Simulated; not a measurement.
A structure of (C)2/(BN)4 zinc blende (110) superlattice on C off equilibrium:

```
CELL_PARAMETERS angstrom
      2.52547     0.00000     0.00000
      0.00000     3.57155     0.00000
      0.00000     0.00000     7.72071
ATOMIC_POSITIONS crystal
  C  0.00000 0.00000 0.00000
  C  0.50000 0.25000 0.00000
  C  0.50000 0.50000 0.16355
  C  0.00000 0.75000 0.16355
  B  0.00000 0.00000 0.32944
  N  0.50000 0.25000 0.32944
  B  0.50000 0.50000 0.49766
  N  0.00000 0.75000 0.49766
  B  0.00000 0.00000 0.66589
  N  0.50000 0.25000 0.66589
  B  0.50000 0.50000 0.83411
  N  0.00000 0.75000 0.83411
```

Calculation: PBE (plane waves to 420 eV, PAW). Scalar-relativistic, without spin–orbit coupling. Its k-point mesh 9×7×3, Fermi–Dirac width 0.01 eV.

Problem. What forces act on the atoms (eV/Å, in the order given), and what is the pressure?

Solution. 
```csv
atom,Fx,Fy,Fz
C1,0.000,-0.321,0.159
C2,0.000,-1.409,0.817
C3,0.000,-0.321,-0.159
C4,0.000,-1.409,-0.817
B5,0.000,0.235,0.500
N6,0.000,1.179,0.148
B7,0.000,0.063,-0.011
N8,0.000,0.252,0.424
B9,0.000,0.063,0.011
N10,0.000,0.252,-0.424
B11,0.000,0.235,-0.500
N12,0.000,1.179,-0.148
```

Pressure: 7.25 GPa.
